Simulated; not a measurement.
Consider interstitial H in K2GeF6 (P6_3mc), charge state +1. All values below come from PBE, PAW (plane waves to 420 eV).

Settings: 72 host sites, the relaxed PBE lattice, the Γ point alone, smearing 0.01 eV, spin-restricted, no image-charge correction. No zero-point or tunnelling terms. The charge state is imposed; whether it is stable for some Fermi level was not computed. Sites that were not tried may lie lower.

Barriers: single points on a 2×2×2 k-point mesh shifted by half a step along c at the bands' geometries.

The step: a concerted move, in which H travels most; the atom moves 1.49 Å along (-0.18, -0.02, 0.11) of the unit cell; the moving atom starts with neighbours 2 F at 1.15 Å and ends with F at 1.04, F at 1.30 Å.

Problem. Give the migration barrier of this step at the level PBE, PAW.

Solution. 0.25 eV forward and 0.13 eV backward. At the saddle the moving atom has neighbours F at 0.96, F at 1.87, F at 2.04 Å. The saddle point's order was not checked.
